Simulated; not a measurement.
Time series of an NVE run of PbTiO3 (tetragonal perovskite), cell Ti18Pb18O54, with the crystal as the starting point, above the temperature where the real material changes phase or loses its order [in the run: it stayed crystalline; density 6.79 g/cm³, volume +17 % from the start crystal's; cell edges -1, -1, +20 % from the start crystal's; besides heat or pressure, so large a change may be the level's miss, or another phase or state]. The numbers are results of PBE (plane waves, PAW), not measurements. Free energies are counted from the first row's. On the run's last frame a denser k-mesh moved the forces by 0.017 eV/Å rms, the static pressure by -0.05 GPa and the free energy by -2 meV/atom, which is about how far such values are converged.

| t (fs) | F − F0 (eV) | E_kin (eV) | P (GPa) | gap at the supercell's Γ (eV) |
|---|---|---|---|---|
| 0.0 | 0.000 | 11.845 | -0.64 | 1.80 |
| 18.0 | -0.497 | 12.344 | -1.80 | 1.71 |
| 36.0 | 0.175 | 11.673 | 0.15 | 1.90 |
| 54.0 | 0.822 | 11.029 | 0.35 | 2.04 |
| 72.0 | 0.528 | 11.324 | 0.46 | 1.72 |
| 90.0 | 0.734 | 11.116 | 0.67 | 2.00 |
| 108.0 | 0.426 | 11.422 | -0.21 | 2.08 |
| 126.0 | 1.122 | 10.729 | -0.47 | 2.08 |
| 144.0 | 1.220 | 10.630 | 0.17 | 2.04 |
| 162.0 | 1.402 | 10.446 | -1.07 | 2.15 |
| 180.0 | 1.404 | 10.446 | 0.59 | 1.66 |
| 198.0 | 1.834 | 10.017 | -0.15 | 2.05 |
| 216.0 | 0.687 | 11.158 | -0.85 | 2.20 |
| 234.0 | 0.506 | 11.340 | -0.24 | 1.96 |
| 252.0 | 1.411 | 10.438 | -0.88 | 1.95 |
| 270.0 | 0.121 | 11.724 | -0.25 | 1.78 |
| 288.0 | 0.744 | 11.101 | 0.37 | 2.06 |
| 306.0 | 0.878 | 10.965 | -0.22 | 1.85 |
| 324.0 | 0.784 | 11.059 | 0.76 | 2.20 |
| 342.0 | 1.166 | 10.685 | -0.41 | 1.42 |
| 360.0 | -0.355 | 12.199 | 0.02 | 2.17 |
| 378.0 | 0.339 | 11.506 | 0.13 | 1.96 |
| 396.0 | -0.247 | 12.091 | -0.87 | 2.05 |
| 414.0 | 0.048 | 11.804 | 0.31 | 1.79 |
| 432.0 | 1.006 | 10.845 | 0.06 | 2.00 |
| 450.0 | 0.465 | 11.384 | -0.14 | 1.88 |
| 468.0 | -0.176 | 12.018 | 0.39 | 1.85 |
| 486.0 | 0.349 | 11.498 | 0.52 | 1.77 |
| 504.0 | 0.513 | 11.337 | 1.44 | 2.12 |
| 522.0 | 0.978 | 10.869 | -0.41 | 1.91 |
| 540.0 | 1.926 | 9.920 | -0.65 | 1.85 |
| 558.0 | 1.492 | 10.354 | -0.45 | 1.89 |
| 576.0 | 1.140 | 10.707 | -1.01 | 2.13 |
| 594.0 | 0.497 | 11.345 | -0.74 | 2.14 |
| 612.0 | 1.624 | 10.227 | -0.55 | 1.87 |
| 630.0 | 1.113 | 10.735 | -0.64 | 2.28 |
| 648.0 | 0.490 | 11.355 | -0.62 | 2.03 |
| 666.0 | 1.016 | 10.837 | -0.51 | 1.82 |
| 684.0 | 0.454 | 11.396 | 0.39 | 1.41 |
| 702.0 | 0.090 | 11.754 | 0.90 | 1.98 |
| 720.0 | 0.318 | 11.529 | -0.05 | 1.96 |
| 738.0 | 0.781 | 11.069 | 1.36 | 2.09 |
| 756.0 | 0.310 | 11.538 | -0.22 | 2.03 |
| 774.0 | 0.027 | 11.822 | -0.17 | 1.93 |
| 792.0 | -0.400 | 12.251 | -0.27 | 2.11 |
| 810.0 | -0.037 | 11.889 | -0.04 | 2.28 |
| 828.0 | 0.959 | 10.893 | 0.68 | 1.95 |
| 846.0 | 1.177 | 10.673 | 0.81 | 1.94 |
| 864.0 | 0.747 | 11.102 | 0.24 | 2.06 |
| 882.0 | 0.654 | 11.196 | 0.76 | 2.01 |
| 900.0 | 0.707 | 11.139 | -0.23 | 2.18 |
| 918.0 | 0.384 | 11.461 | -0.28 | 2.05 |
| 936.0 | 2.068 | 9.785 | -1.06 | 1.77 |
| 954.0 | 1.499 | 10.351 | 0.21 | 2.10 |
| 972.0 | 0.880 | 10.970 | -1.05 | 1.61 |
| 990.0 | 1.077 | 10.772 | -0.62 | 2.09 |
| 1008.0 | 2.116 | 9.735 | 0.21 | 2.06 |
| 1026.0 | 0.919 | 10.930 | 0.65 | 2.13 |
| 1044.0 | 0.324 | 11.523 | 0.41 | 1.99 |
| 1062.0 | 0.802 | 11.045 | 0.88 | 2.28 |
| 1080.0 | -0.228 | 12.073 | -0.37 | 2.16 |
| 1098.0 | 0.192 | 11.659 | -1.01 | 1.88 |
| 1116.0 | 1.094 | 10.758 | -0.34 | 2.16 |
| 1134.0 | -0.104 | 11.954 | -0.73 | 2.20 |
| 1152.0 | -0.591 | 12.440 | -1.41 | 2.03 |
| 1170.0 | 0.659 | 11.194 | -0.44 | 2.17 |
| 1188.0 | 0.193 | 11.655 | -0.56 | 2.10 |
| 1206.0 | 0.549 | 11.301 | -1.31 | 2.01 |
| 1224.0 | 0.430 | 11.422 | -0.30 | 2.23 |
| 1242.0 | -0.374 | 12.223 | -0.46 | 2.19 |
| 1260.0 | 1.246 | 10.605 | 0.59 | 2.15 |
| 1278.0 | 1.879 | 9.969 | 0.87 | 2.11 |
| 1296.0 | 1.625 | 10.219 | 1.11 | 1.96 |
| 1314.0 | 1.554 | 10.294 | 0.85 | 2.10 |
| 1332.0 | 3.563 | 8.294 | -0.26 | 1.90 |

Task: Estimate the mean temperature and pressure of the run and judge its energy conservation.

Result: With 3N − 3 = 267 degrees of freedom, T = 2⟨E_kin⟩/((3N − 3)k_B) = 966 ± 6 K over all steps; mean pressure -0.10 ± 0.09 GPa; F + E_kin drifts by 0.02 meV/atom per ps, negligible against the kinetic energy. The gap at the supercell's Γ point averages 1.99 eV.
